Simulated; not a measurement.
**Rutile MgH2: surface energy of the (110) face (lowest termination tried) by level of theory**

No measured value is used here.

```tsv
level (code)	value (J/m²)
PBE	0.47
PBEsol	0.55
r²SCAN	(withheld)
```

### Question
Some entries are withheld; supply them.

### Answer

- r²SCAN, value (J/m²): 0.56

Computed faces are unreconstructed. Each level is taken at its own relaxed cell. The program's density-functional and Hartree–Fock values are scalar-relativistic unless marked +SOC, with PAW data made under PBE.
